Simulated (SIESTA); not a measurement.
A short convergence ladder for ZnTe (R3m, 2 atoms in the cell)

```
ZnTe
1.0
    0.00000     3.04085     3.04085
    3.04085     0.00000     3.04085
    3.04085     3.04085     0.00000
Zn Te
1 1
Direct
  0.00475   0.00475   0.00475
  0.25000   0.25000   0.25000
```

Base method: GGA PBE, numerical atomic orbitals DZP, PseudoDojo PBE standard norm-conserving potentials (rewritten from UPF to PSML) run with SIESTA.

Base settings: XC.functional = GGA; XC.authors = PBE; potentials = PseudoDojo PBE standard; PAO.BasisSize = DZP; PAO.EnergyShift = 0.005 Ry; MeshCutoff = 400 Ry; kgrid.MonkhorstPack = 6 6 6; OccupationFunction = FD; ElectronicTemperature = 0.05 eV; MaxSCFIterations = 150.

**The width of Fermi-Dirac smearing**

The mesh stays at the base's, so the ladder's end is converged at best in this setting alone.

Only quantities that move along the ladder and can be compared are tabulated.

| ElectronicTemperature | free energy less the last step's (meV/atom) | pressure (GPa) | largest difference of a force vector from the last step's (eV/Å) | gap on the mesh (eV) |
|---|---|---|---|---|
| 1 eV | -313.44 | 5.01 | 0.043 | 1.445 |
| 0.5 eV | -22.35 | 2.87 | 0.010 | 1.402 |
| 0.2 eV | -0.20 | 2.58 | 0.000 | 1.393 |
| 0.1 eV | 0.00 | 2.57 | 0.000 | 1.393 |
| 0.02 eV | 0.00 | 2.57 | 0.000 | 1.393 |

Widest ElectronicTemperature that holds the gap on the mesh within 0.02 eV of the last step, with all finer ones: 0.5 eV; the step before is off by 0.052 eV.

Widest ElectronicTemperature that holds the pressure within 0.2 GPa of the last step, with all finer ones: 0.2 eV; the step before is off by 0.30 GPa.

Widest ElectronicTemperature that holds the forces within 0.005 eV/Å of the last step, with all finer ones: 0.2 eV; the step before is off by 0.010 eV/Å.

On the base run: the starting cell has typed, rounded lattice constants, without a prior relaxation at this level. Its lattice was rescaled by up to half a per cent. One atom was moved a little off its site on purpose. Spin-orbit coupling is off. Values carry the incompleteness of an atom-centred basis.
